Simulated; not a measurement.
Consider Ta in the bcc (W type) structure (space group Im-3m, No. 229; a = 3.320 Å; relaxed with 0.1 eV smearing). Axes: x, y, z lie along the cube axes.

Computed with PBE (plane waves to 420 eV, PAW, no spin-orbit coupling).

Base values:

The shortest interatomic distance is 287.6 pm and the pressure is 0.0 GPa.

Modification: the cell is stretched by 1.50 % along z with no lateral relaxation; the atoms relax in the strained cell.

**Question.** Estimate the effect on the energy relative to the base.

**Answer.** The energy rises by 3.3 meV/atom.

**Question.** How does this affect the shortest interatomic distance?

**Answer.** The shortest interatomic distance increases by 1.4 pm (287.6 pm → 289.0 pm).

**Question.** How does this affect the pressure?

**Answer.** The pressure (mean of the normal stresses, compression positive) goes from zero to -2.8 GPa.

Whether these cells are dynamically stable was not tested. All final runs are without spin polarisation.

The program is an electronic-structure code.
